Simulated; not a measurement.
Starting structure for N on the 1x1 (100) surface of rock-salt TiC (cut with top plane C + Ti), one in a 1x1 cell, started at the site 'bridge C-Ti (span 2.2 Å)'.

Host crystal: rock-salt TiC, a metal or without a clear band gap (PBE).

```
CELL_PARAMETERS angstrom
      3.06391     0.00000     0.00000
      0.00000     3.06391     0.00000
      0.00000     0.00000    25.50000
ATOMIC_POSITIONS crystal
  C  0.00000 0.00000 0.37102
  Ti 0.50000 0.50000 0.37574
  C  0.50000 0.50000 0.45751
  Ti 0.00000 0.00000 0.45820
  C  0.00000 0.00000 0.54249
  Ti 0.50000 0.50000 0.54180
  C  0.50000 0.50000 0.62898
  Ti 0.00000 0.00000 0.62426
  N  0.25000 0.25000 0.70663
```

The numbers are results of PBE (plane waves to 420 eV, PAW), not measurements.

Model: 9-atom slab, 6.6 Å thick at the start under the adsorbate (thin: gaps and levels are the slab's own), 10x10x1 mesh, Fermi-Dirac 0.1 eV, dipole correction, 4 atoms held, the rest relaxed; held to the start's symmetry, so lower structures may exist; no spin, no spin-orbit, no U, no dispersion correction. Held atoms (counted from 1): 1, 2, 3, 4.

### Question
Which atoms move most when this structure relaxes, how far, and what energy is gained?

### Answer
the energy falls by 4.50 eV; the adsorbate paired with a surface C atom. At the end it is bonded to C + 3 Ti. In PBE it is, or lies within 0.03 eV of, the lowest of the starts that converged. Moves over a fifth of the largest (Å, atoms counted from 1):

```tsv
atom	Δx	Δy	Δz
N9	0.40	0.40	-0.84
```

Path of the relaxation:

```csv
step,E − E_final (eV),largest force component (eV/Å)
1,4.500,3.763
2,3.368,4.334
4,1.257,4.557
5,0.578,3.786
6,0.480,7.592
7,0.044,1.319
9,0.001,0.042
10,0.000,0.013
```
